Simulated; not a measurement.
Start from PbI2 in the CdI2 type structure (space group P-3m1, No. 164; a = 4.5593 Å, c = 6.9727 Å).

(Cell as relaxed with PBE-D3(BJ).)

Levels (PAW, earlier PAW set): PBE-D3(BJ) (420 eV, without spin-orbit coupling); r2SCAN+rVV10 (500 eV, without spin-orbit coupling).

Each level relaxes its own structure.

```csv
base,PBE-D3(BJ),r2SCAN+rVV10
volume per atom,41.84 Å³,42.36 Å³
lattice parameter a,4.559 Å,4.560 Å
band gap,2.19 eV,2.59 eV
```

Modification: a free-standing slab of 1 layer (3 atoms, 3 a layer) is cut normal to the stacking axis, with 15 Å of vacuum and the in-plane cell relaxed.

| quantity | PBE-D3(BJ) | r2SCAN+rVV10 |
|---|---|---|
| excess energy per area of both faces (slab less bulk energy over the cell's area: twice a surface energy) | 0.20 J/m² | 0.18 J/m² |
| shift of the gap caused by the change | +0.40 eV | +0.37 eV |
| band gap | 2.59 eV | 2.96 eV |
| thickness between the outermost nuclei | 3.81 Å | 3.77 Å |

PBE-D3(BJ)'s excess energy per area of both faces lies 0.02 J/m² above r2SCAN+rVV10's; PBE-D3(BJ)'s shift of the gap caused by the change lies 0.03 eV above r2SCAN+rVV10's; PBE-D3(BJ)'s band gap lies 0.37 eV below r2SCAN+rVV10's; PBE-D3(BJ)'s thickness between the outermost nuclei lies 0.04 Å above r2SCAN+rVV10's. Neither level is exact; r2SCAN+rVV10 is the comparison here, not a measurement.

Slab and bulk share the same in-plane k-mesh (8×8, Γ-centred). The bulk's 5 points along c miss the zone-boundary point A, where bulk PbI2 has its band edges, so a bulk gap read on this mesh comes out somewhat too large and the shift of the gap too small; the small difference between the two levels' shifts shouldn't be relied on. With I and Pb present, leaving out spin-orbit coupling can change the band edges. Whether these cells are dynamically stable was not tested.
